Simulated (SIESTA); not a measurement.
**Variants of one calculation on NaHSeO₄ (P1, 14 atoms in the cell)**

```xyz
14
Lattice="5.1668 0.0000 0.0000 0.7204 5.7095 0.0000 1.8774 -0.1465 6.3907" Properties=species:S:1:pos:R:3 pbc="T T T"
Na     2.2735     4.1439     5.3749
Na     5.4645     1.3962     0.9714
H      4.0301     5.4201     3.1075
H      6.3322     2.7035     3.3242
Se     2.9097     3.9775     1.6145
Se     4.8502     1.4556     4.6341
O      4.3530     3.5714     0.9534
O      3.5090     2.0549     5.3534
O      2.0242     4.9936     0.6770
O      5.8085     0.5790     5.6392
O      2.0817     2.6284     2.1196
O      5.7503     2.8884     4.1572
O      3.2062     4.8051     3.1459
O      4.5560     0.6520     3.2022
```

Base run A: LDA PW92, numerical atomic orbitals DZP, PseudoDojo LDA standard norm-conserving potentials (rewritten from UPF to PSML) in SIESTA, self-consistent single point.

Its settings: XC.functional = LDA; XC.authors = PW92; potentials = PseudoDojo LDA standard; PAO.BasisSize = DZP; PAO.EnergyShift = 0.005 Ry; MeshCutoff = 400 Ry; kgrid.MonkhorstPack = 3 3 3; OccupationFunction = MP; OccupationMPOrder = 0; ElectronicTemperature = 232.09 K; MaxSCFIterations = 150; SCF.Mixer.Method = Pulay; SCF.Mixer.Weight = 0.25; SCF.Mixer.History = 8; SCF.DM.Tolerance = 1.0E-04.

The starting cell comes from a database of computed structures (which also holds hypothetical and non-ambient phases and stackings), without a prior relaxation at this level. Its lattice was rescaled by a random factor within 2.5 % of one. Values carry the incompleteness of an atom-centred basis. In the base run, with a pressure of about 5 GPa the cell is away from its equilibrium volume at this level. In the base run, forces exceed 1 eV/Å.

ΔF is the free energy per atom less that of run A. A dash stands where there is no value to compare (another energy zero or no entropy term, no result, no spin, no clean gap, or a mesh too coarse for one). Total energies depend on the potentials, the functional and any Hubbard or dispersion term, so they are compared only between runs that share all of them.

Runs:
- B: XC.functional: LDA → GGA; XC.authors: PW92 → PBEsol; pseudopotentials: PseudoDojo LDA standard → PseudoDojo PBEsol fully relativistic; Spin: default → spin-orbit [GGA PBEsol with spin-orbit coupling]
- C: kgrid.MonkhorstPack: 3 3 3 → 4 3 3
- D: MeshCutoff: 400 Ry → 460 Ry
- E: kgrid.MonkhorstPack: 3 3 3 → 3 3 3 shifted by 0.0 0.0 0.5
- F: lattice scaled by 1.03; MeshCutoff: 400 Ry → 240 Ry
- G: MaxSCFIterations: 150 → 300; SCF.Mixer.Weight: 0.25 → 0.5
- H: MaxSCFIterations: 150 → 300; SCF.Mixer.History: 8 → 3
- I: MaxSCFIterations: 150 → 300; SCF.Mixer.Weight: 0.25 → 0.1; SCF.Mix: default → Hamiltonian
- J: PAO.SplitNorm: default → 0.1

| run | ΔF (meV/atom) | pressure (GPa) | largest force (eV/Å) | gap on the mesh (eV) | k-points |
|---|---|---|---|---|---|
| A | 0.00 | 4.77 | 2.610 | 3.141 | 14 |
| B | – | 7.75 | 2.752 | 3.286 | 27 |
| C | -0.03 | 4.78 | 2.611 | 3.109 | 20 |
| D | 0.00 | 4.79 | 2.615 | 3.141 | 14 |
| E | 0.00 | 4.77 | 2.610 | 3.309 | 18 |
| F | -5.2 | -2.88 | 0.997 | 2.479 | 14 |
| G | 0.00 | 4.77 | 2.610 | 3.140 | 14 |
| H | 0.00 | 4.77 | 2.610 | 3.141 | 14 |
| I | 0.00 | 4.77 | 2.610 | 3.141 | 14 |
| J | 25.3 | 4.97 | 2.723 | 3.091 | 14 |

Run F against A: The free energy drops by 5.2 meV/atom, the pressure goes from 4.77 to -2.88 GPa, the largest force goes from 2.610 to 0.997 eV/Å and the gap on the mesh goes from 3.141 to 2.479 eV.

Run C against A: The free energy is nearly the same (within 1 meV/atom), the pressure hardly changes (4.77 to 4.78 GPa), the largest force hardly changes (2.610 to 2.611 eV/Å) and the gap on the mesh goes from 3.141 to 3.109 eV.
